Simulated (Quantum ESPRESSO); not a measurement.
Quantum ESPRESSO run on CdTe (F-43m, 2 atoms in the cell): self-consistent single point.

Computed with PBEsol, SSSP 1.1.2 precision (PBE) pseudopotentials (plane waves; Quantum ESPRESSO).

```
CELL_PARAMETERS angstrom
      0.00000     3.29196     3.29196
      3.29196     0.00000     3.29196
      3.29196     3.29196     0.00000
ATOMIC_POSITIONS crystal
  Cd 0.00000 0.00000 0.00000
  Te 0.25000 0.25000 0.25000
```

Reference input (self-consistent single point, DFT, PBE, plane waves, SSSP 1.1.2 precision (PBE) pseudopotentials): ecutwfc = 55 Ry; ecutrho = 440 Ry; occupations = fixed; potentials = {Cd: Cd.pbe-dn-rrkjus_psl.0.3.1.UPF, Te: Te_pbe_v1.uspp.F.UPF}; K_POINTS = automatic 9 9 9 0 0 0; nbnd = 17; conv_thr = 1e-10 Ry; mixing_beta = 0.3. This run's input differs from it in these lines:

```diff
@@ -17,2 +17,3 @@
     nbnd = 17
+    input_dft = 'pbesol'
 /
```

The program printed (abridged):

```
     Self-consistent Calculation

     iteration #  1     ecut=    55.00 Ry     beta= 0.30

---- Real-time Memory Report at c_bands before calling an iterative solver
           288 MiB given to the printing process from OS
            78 MiB allocation reported by mallinfo(arena+hblkhd)
------------------

     Threshold (ethr) on eigenvalues was too large:
     Diagonalizing with lowered threshold

---- Real-time Memory Report at c_bands before calling an iterative solver
           321 MiB given to the printing process from OS
            96 MiB allocation reported by mallinfo(arena+hblkhd)
------------------

   [... lines left out ...]

---- Real-time Memory Report at c_bands before calling an iterative solver
           341 MiB given to the printing process from OS
           115 MiB allocation reported by mallinfo(arena+hblkhd)
------------------

     total energy              =    -148.31681768 Ry
     estimated scf accuracy    <          1.4E-10 Ry

     iteration # 14     ecut=    55.00 Ry     beta= 0.30

---- Real-time Memory Report at c_bands before calling an iterative solver
           341 MiB given to the printing process from OS
           115 MiB allocation reported by mallinfo(arena+hblkhd)
------------------
     End of self-consistent calculation

     highest occupied, lowest unoccupied level (ev):     4.3549    4.8979

!    total energy              =    -148.31681770 Ry
     estimated scf accuracy    <          5.8E-11 Ry

     convergence has been achieved in  14 iterations

     Forces acting on atoms (cartesian axes, Ry/au):

     atom    1 type  1   force =     0.00000000    0.00000000    0.00000000
     atom    2 type  2   force =    -0.00000000   -0.00000000   -0.00000000

     Total force =     0.000000     Total SCF correction =     0.000000

          total   stress  (Ry/bohr**3)                   (kbar)     P=      -16.66
  -0.00011324  -0.00000000  -0.00000000          -16.66       -0.00       -0.00
  -0.00000000  -0.00011324  -0.00000000           -0.00      -16.66       -0.00
  -0.00000000  -0.00000000  -0.00011324           -0.00       -0.00      -16.66

   JOB DONE.
```

The run converged in 14 iterations. Against the reference run the pressure goes from 0.45 to -1.67 GPa and the gap on the mesh goes from 0.627 to 0.543 eV.

The starting cell comes from a database of computed structures (which also holds hypothetical and non-ambient phases and stackings), without a prior relaxation at this level. Its lattice was rescaled by a random factor within 2.5 % of one. Spin-orbit coupling is off.

Cost on one core of a shared machine: roughly 2 min.
